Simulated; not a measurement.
A self-consistent single point of CuAu (P1, 2 atoms in the cell) with the unnamed code.

Computed with PBE, PAW files (plane waves; the unnamed code).

The change in words: lattice scaled by 0.98. Reference geometry:
```xyz
2
Lattice="2.8507 0.0000 0.0000 0.0000 2.8507 0.0000 0.0000 0.0000 3.5816" Properties=species:S:1:pos:R:3 pbc="T T T"
Cu     1.4097     1.4120     1.8032
Au     0.0156     0.0134    -0.0124
```

Reference input (self-consistent single point, DFT, PBE, plane waves, PAW files): basis.ecutwfc = 420 eV; kpoints.mp_grid.grid = 9 9 7; hamiltonian.xc = pbe; hamiltonian.pseudopotentials = {kind: paw} (the program's default PAW files); scf.occupations.method = fermi_dirac; scf.occupations.width = 0.1 eV. This run's input differs from it in these lines:

```diff
@@ -3,5 +3,5 @@
   lattice:
-    - [2.85070000, 0.00000000, 0.00000000]
-    - [0.00000000, 2.85070000, 0.00000000]
-    - [0.00000000, 0.00000000, 3.58161000]
+    - [2.79368600, 0.00000000, 0.00000000]
+    - [0.00000000, 2.79368600, 0.00000000]
+    - [0.00000000, 0.00000000, 3.50997800]
   atoms:
```

Output, abridged:

```
SCF iter   1: F=—  HF=-19779.253069 eV  |F-HF|=—  |Δ(HF+E_count)|=         —  Δρ=1.92e-1  dr2=1.37e1  ethr=3.10e-3  ⟨swp⟩=4.2  Hψ=23718  notcnv=0
all-band conjugate gradients solve this SCF's bands
preconditioner: auto → Kerker (q_TF=auto, 2.881 Å⁻¹)
SCF iter   2: F=—  HF=-19776.736655 eV  |F-HF|=—  |Δ(HF+E_count)|=    2.52e0  Δρ=8.90e-2  dr2=1.38e0  ethr=3.10e-3  ⟨swp⟩=3.0  Hψ=15724  notcnv=0  defer=4
   [... lines left out ...]
SCF iter   7: F=—  HF=-19776.389568 eV  |F-HF|=—  |Δ(HF+E_count)|=   9.42e-4  Δρ=5.71e-4  dr2=1.58e-4  ethr=3.03e-6  ⟨swp⟩=2.0  Hψ=9648  notcnv=0  defer=4
SCF iter   8: F=—  HF=-19776.389550 eV  |F-HF|=—  |Δ(HF+E_count)|=   1.72e-5  Δρ=2.07e-4  dr2=1.10e-5  ethr=4.16e-7  ⟨swp⟩=2.2  Hψ=10024  notcnv=0  defer=4
SCF iter   9: F=—  HF=-19776.389566 eV  |F-HF|=—  |Δ(HF+E_count)|=   1.55e-5  Δρ=3.71e-5  dr2=5.26e-7  ethr=2.90e-8  ⟨swp⟩=2.4  Hψ=9454  notcnv=0  defer=4
SCF iter  10: F=-19776.389566 eV  HF=-19776.389566 eV  |F-HF|=4.90e-9  |Δ(HF+E_count)|=   1.11e-7  Δρ=1.23e-5  dr2=3.24e-8  ethr=2.63e-10  ⟨swp⟩=5.2  Hψ=28270  notcnv=0
SCF 1 converged in 10 iterations: F = -19776.389566 eV  dr2 = 3.24e-8
Free energy (F): -19776.389566 eV
Internal energy: -19776.375483 eV  (E = F + TS)
E sigma→0 (E₀):  -19776.382524 eV
Entropy (-TS):   -0.014083 eV (-7.042 meV/atom)
Fermi energy:    20.401256 eV
--- Forces (eV/Å), atoms counted from 1 ---
  atom   1  Cu     0.16275465     0.13920889    -0.23523454
  atom   2  Au    -0.16275660    -0.13921057     0.23523546
--- Stress (GPa, compression-positive) ---
       15.793258       0.073369      -0.125606
        0.073369      15.812609      -0.107447
       -0.125606      -0.107447      17.350952
  P = ⅓ Tr σ = 16.3189 GPa (163.189 kbar)
  The stress holds the Pulay correction. Without it, at fixed plane waves, as pw.x and ABINIT print it: P = 16.1942 GPa
```

The run converged in 10 iterations. Against the reference run the free energy rises by 53.7 meV/atom, the pressure goes from 4.52 to 16.32 GPa and the largest force goes from 0.242 to 0.318 eV/Å.

The starting cell comes from a database of computed structures (which also holds hypothetical and non-ambient phases and stackings), without a prior relaxation at this level. Its atoms were displaced at random from the sites of space group no. 123. For this run, on top of that: lattice scaled by 0.98. Spin polarisation is off. With a pressure of about 16 GPa the cell is away from its equilibrium volume at this level. The unnamed code's pressure includes its estimate of the finite-basis (Pulay) stress.

Keys are those of the unnamed code.
